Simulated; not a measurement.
**A self-consistent single point of MgAl₂S₄ (R3m, 7 atoms in the cell) with the unnamed code**

Method of the run: PBEsol, default PAW files made with PBE (plane waves; the unnamed code).

Input as run:

Unnamed-code input:
```yaml
crystal:
  lattice:
    - [1.852042, 1.069278, 12.922257]
    - [-1.852042, 1.069278, 12.922257]
    - [0.000000, -2.138554, 12.922257]
  atoms:
    - { symbol: Mg, position_ang: [0.000000, 0.000000, 0.050009] }
    - { symbol: Al, position_ang: [0.000000, 0.000000, 9.381559] }
    - { symbol: Al, position_ang: [-0.000000, 0.000002, 29.385212] }
    - { symbol: S, position_ang: [0.000000, 0.000000, 4.505474] }
    - { symbol: S, position_ang: [0.000000, 0.000002, 34.261297] }
    - { symbol: S, position_ang: [0.000000, 0.000001, 11.545132] }
    - { symbol: S, position_ang: [0.000000, 0.000001, 27.221639] }
basis:
  ecutwfc: 420.0 eV
kpoints:
  mp_grid: { grid: [5, 5, 5] }
hamiltonian:
  xc: pbesol
  pseudopotentials: { kind: paw }
scf:
  occupations: { method: fermi_dirac, width: 0.01 eV }
output:
  forces: true
  eigenvalues: true
  stress: true
```

Log, with long lists cut:

```
WARN dft: RAYON_NUM_THREADS=1 ignored (pool sized by the plan → 1); use --threads N
basis.fft_grid_basis auto: the FFT boxes are laid along the combinations [[1, 0, -1], [0, 1, -1], [0, 0, 1]] of the cell's own vectors, 3.704, 3.704 and 13.098 …
Pseudopotentials: kind: paw
Pseudopotential: Mg, paw, valence charge 10
Pseudopotential: Al, paw, valence charge 3
Pseudopotential: S, paw, valence charge 6
Crystal: 7 atoms, lattice volume = 153.543 Å³
Basis set: ecut = 420 eV, 3025 PW (Γ), FFT grids on a1−a3, a2−a3, a3, exchange–correlation on 50×50×180 points (8 copies of the dense FFT grid, shifted against one another)
Bands: 27, of which v1, the nominal top of the filled ones, is band 20 counted from 1 (19 counted from 0)
Symmetry: 6 space group operations
Space group: R3m (ITA 160), of the structure as read, at distance tolerance 5.4e-5 Å
k-points: 19 of 125 (time reversal used)
PAW frozen core: Mg, regenerated for the run's functional, and the local potential with it
PAW frozen core: Al, regenerated for the run's functional, and the local potential with it
PAW frozen core: S, regenerated for the run's functional, and the local potential with it
Initial density: superposition of atomic densities (neutral atoms: chi_scale 0, normalization atom), corrected by the library's trained network
Initial wavefunctions: pseudopotential atomic-orbital guess
Eigensolver: davidson
Functional: x = pbesol(κ = 0.804, μ = 0.12345679012345678), c = pbesol(β = 0.046)
SCF iter   1: F=—  HF=-6508.896941 eV  |F-HF|=—  |Δ(HF+E_count)|=         —  Δρ=3.39e-3  dr2=3.06e-2  ethr=1.77e-3  ⟨swp⟩=6.9  Hψ=2718  notcnv=0
all-band conjugate gradients solve this SCF's bands
preconditioner: auto → Resta (q_TF=auto, 2.180 Å⁻¹)
SCF iter   2: F=—  HF=-6508.889516 eV  |F-HF|=—  |Δ(HF+E_count)|=   7.43e-3  Δρ=1.54e-3  dr2=5.58e-3  ethr=7.65e-5  ⟨swp⟩=2.8  Hψ=990  notcnv=0  defer=46
SCF iter   3: F=—  HF=-6508.888561 eV  |F-HF|=—  |Δ(HF+E_count)|=   9.55e-4  Δρ=3.58e-4  dr2=3.51e-4  ethr=1.40e-5  ⟨swp⟩=2.2  Hψ=801  notcnv=0  defer=47
SCF iter   4: F=—  HF=-6508.888616 eV  |F-HF|=—  |Δ(HF+E_count)|=   5.48e-5  Δρ=1.19e-4  dr2=4.07e-5  ethr=8.77e-7  ⟨swp⟩=2.2  Hψ=719  notcnv=0  defer=47
SCF iter   5: F=—  HF=-6508.888531 eV  |F-HF|=—  |Δ(HF+E_count)|=   8.44e-5  Δρ=3.61e-5  dr2=3.66e-6  ethr=1.02e-7  ⟨swp⟩=2.1  Hψ=736  notcnv=0  defer=47
SCF iter   6: F=—  HF=-6508.888538 eV  |F-HF|=—  |Δ(HF+E_count)|=   6.35e-6  Δρ=1.28e-5  dr2=6.30e-7  ethr=9.14e-9  ⟨swp⟩=2.2  Hψ=736  notcnv=0  defer=47
SCF iter   7: F=-6508.888539 eV  HF=-6508.888539 eV  |F-HF|=1.18e-7  |Δ(HF+E_count)|=   8.77e-7  Δρ=4.14e-6  dr2=5.87e-8  ethr=2.50e-10  ⟨swp⟩=8.5  Hψ=2649  notcnv=0
SCF 1 converged in 7 iterations: F = -6508.888539 eV  dr2 = 5.87e-8
SCF converged after 7 iterations
Free energy (F): -6508.888539 eV
Harris-Foulkes:  -6508.888539 eV  (|F-HF|=1.18e-7)
Internal energy: -6508.888539 eV  (E = F + TS)
E sigma→0 (E₀):  -6508.888539 eV
Fermi energy:    5.360774 eV
--- Per-component energies (eV) ---
  E_band       = -392.038396
  E_kinetic    = 552.489997
  E_local      = -3557.012892  (includes V_loc(G=0)·N_el)
  E_nonlocal   = 229.833453
  E_hartree    = 1441.778352
  E_xc         = -493.429662
  E_vxc        = -446.937808  (∫ρ·V_xc dr)
  E_paw        = -3527.503337  (= ΣΔE_a)
  E_vpaw       = -53.974865  (= ΣTr[D̂ρ^β])
  E_aug_tail   = 0.000002  (compensation charges beyond the density's cutoff)
  E_ewald      = -1155.389389
  E_core_change = 0.344938  (= ΣΔE_core)
  E_smearing   = -0.000000  (= −TS)
  E_closure    = 0.000000  (closes the sum)
  Σ components = -6508.888539   (vs F -6508.888539, Δ=0.00e0)
--- Forces (eV/Å), atoms counted from 1 ---
  atom   1  Mg     0.00000000    -0.00000001    -0.42363815
  atom   2  Al     0.00000000     0.00000000     0.04896245
  atom   3  Al     0.00000000     0.00000000     0.08982079
  atom   4  S      0.00000000    -0.00000000    -0.03948503
  atom   5  S      0.00000000     0.00000000     0.01042482
  atom   6  S      0.00000000     0.00000001     0.25042986
  atom   7  S      0.00000000     0.00000000     0.06344198
  max |Σ_I F_I| component: 4.33e-5 eV/Å
--- Stress (GPa, compression-positive) ---
       -1.089035       0.000000       0.000000
        0.000000      -1.089035       0.000000
        0.000000       0.000000      -0.620921
  P = ⅓ Tr σ = -0.9330 GPa (-9.330 kbar)
  The stress holds the Pulay correction. Without it, at fixed plane waves, as pw.x and ABINIT print it: P = -0.9466 GPa
--- Band table (eV; the first three rows and the last of 19) ---
  k-point 0: bands = ["-69.6389", "-36.5897", "-36.5897", "-36.5683", "-9.5642", "-9.3691", "-8.1592", "-7.3050", "-1.2894", "0.0364", "1.3302", "1.9414", "1.9414", "2.1193", "2.1193", "2.9518", "3.8514", "3.8514", "4.4155", "4.4155", "6.2832", [...]
  k-point 1: bands = ["-69.6388", "-36.5915", "-36.5902", "-36.5681", "-9.2628", "-9.0716", "-7.9107", "-7.1598", "-1.0923", "-0.2343", "0.4983", "0.8223", "1.3603", "1.5579", "1.7382", "2.6330", "2.8287", "3.3322", "3.5151", "4.2479", "7.2867", [...]
  k-point 2: bands = ["-69.6387", "-36.5944", "-36.5909", "-36.5676", "-8.6464", "-8.4661", "-7.4351", "-6.9608", "-1.9371", "-1.7362", "0.1503", "0.3995", "0.8398", "1.0634", "1.2452", "1.9417", "2.2003", "2.7059", "3.0786", "3.9473", "6.4373", [...]
  k-point 18: bands = ["-69.6388", "-36.5915", "-36.5902", "-36.5681", "-9.2599", "-9.0759", "-7.9064", "-7.1633", "-1.0612", "-0.2643", "0.5033", "0.6691", "1.5578", "1.6215", "1.7383", "2.4972", "2.7966", "3.3884", "3.5149", "4.2480", "7.2849", [...]
```

The run converged in 7 iterations.

The starting cell comes from a database of computed structures (which also holds hypothetical and non-ambient phases and stackings), without a prior relaxation at this level. Its lattice was rescaled by up to half a per cent. One atom was moved a little off its site on purpose. The unnamed code's pressure includes its estimate of the finite-basis (Pulay) stress.
